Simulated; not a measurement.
Reference: MgSe (F-43m), PBEsol, rigid bands (plane waves, PAW, scalar-relativistic); axes and stresses refer to this cell.

```xyz
2
Lattice="0.0000 2.9686 2.9686 2.9686 0.0000 2.9686 2.9686 2.9686 0.0000" Properties=species:S:1:pos:R:3 pbc="T T T"
Mg     0.0000     0.0000     0.0000
Se     1.4843     1.4843     1.4843
```

The electron conductivity mass is 0.194 mₑ and the Seebeck coefficient, p-type 1e19 cm⁻³ is 490 μV/K. The band gap comes out as 2.52 eV.

**Question.** Change: functional r2SCAN on the same cell. What happens to electron conductivity mass, Seebeck coefficient, p-type 1e19 cm⁻³, band gap?

**Answer.** electron conductivity mass increases to 0.22 mₑ; Seebeck coefficient, p-type 1e19 cm⁻³ moves little, to 492 μV/K; band gap goes up to 3.36 eV.

Masses are for dilute carriers at 300 K, harmonic means over directions unless an axis is named. Seebeck coefficients are for the stated density at 300 K, with one relaxation time for all states and whether or not that doping can be reached. Spin-orbit coupling is left out unless a row names it; without it hole values are far off for these elements. 

MgSe (F-43m) is not the form stable at room temperature and pressure; it is a metastable, high-pressure, high- or low-temperature or hypothetical form.
